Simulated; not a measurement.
Consider a (111) superlattice of 12 double layers of BP and 6 of AlN (both in the zinc blende type), in-plane lattice that of SiC; the cell holds B12P12Al6N6 (AlN held in this type, which need not be the stable form).

Calculation: PBE (plane waves to 420 eV, PAW). No spin–orbit coupling; PBE gaps are too small against experiment. Its k-point mesh 9×9×1, Fermi–Dirac width 0.01 eV.

Q: Predict its period and gap.

A: period: 47.53 Å
in-plane lattice vector: 3.097 Å
strain of bulk BP held on this lattice, in plane and along the normal: -3.71 %, then +0.78 %
strain of bulk AlN held on this lattice, in plane and along the normal: -0.53 %, then +0.19 %
PBE gap of the superlattice over the mesh and listed points off it: closed, bands overlapping by 1.0 eV
